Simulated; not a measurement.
# Li2O: tensor shear ε_xz = −0.65 %

Take Li₂O in the anti-fluorite structure (space group Fm-3m, No. 225; a = 4.626 Å) as the base. Axes: x, y, z lie along the cube axes.

One thing is altered: tensor shear ε_xz = −0.65 % (engineering shear γ = -0.0130); the atoms relax in the strained cell.

All numbers come from PBE/PAW, scalar-relativistic without spin-orbit coupling. k-mesh 12×12×12 (Γ-centred); smearing 0.05 eV (Fermi–Dirac).

| quantity | base | changed | shift |
|---|---|---|---|
| volume per atom | 8.25 Å³ | 8.25 Å³ | 0.00 Å³ |
| space group | Fm-3m (No. 225) | Immm (No. 71) | – |
| shortest interatomic distance | 2.003 Å | 1.995 Å | -0.0087 Å |
| energy relative to the base (free energy F) | 0 meV/atom | +0.3 meV/atom | +0.3 meV/atom |
| band gap | 4.98 eV | 4.97 eV | -0.016 eV |
| gap character | – | indirect, Γ → X | – |
| smallest direct gap | 5.23 eV | 5.22 eV | -0.017 eV |
| electron mass | 0.85 mₑ along k, 0.44 mₑ across (at X) | 0.85 mₑ along k, 0.44 mₑ across (at X) | – |
| valence-band top at Γ (three highest levels, from the VBM) | 0.00, 0.00, 0.00 eV | 0.00, -0.02, -0.03 eV | – |
| valley order (the lowest conduction-band minima on the path, energy above the VBM, named in the base's zone) | X along ⟨100⟩ 4.98 eV; Γ 5.23 eV | X along [010] 4.97 eV; X along [100] 4.97 eV; Γ 5.22 eV | – |
| stress (xx, yy, zz, yz, xz, xy; compression positive) | – | (0.02, 0.01, 0.02, 0.00, 0.72, 0.00) GPa | – |

Final structure:

```
CELL_PARAMETERS angstrom
     -0.01503     2.31307     2.31307
      2.29804     0.00000     2.29804
      2.31307     2.31307    -0.01503
ATOMIC_POSITIONS crystal
  O  0.00000 0.00000 0.00000
  Li 0.25000 0.25000 0.25000
  Li 0.75000 0.75000 0.75000
```

Cost of the whole job for the changed cell (relaxation, final SCF and bands): roughly 6 core-seconds.

Masses are band curvatures over ±0.01 Å⁻¹ around the edge. Along k means along the line from Γ to the band edge. Stability against distortions was not tested. Labels are those of the standard path for the cell's own space group.
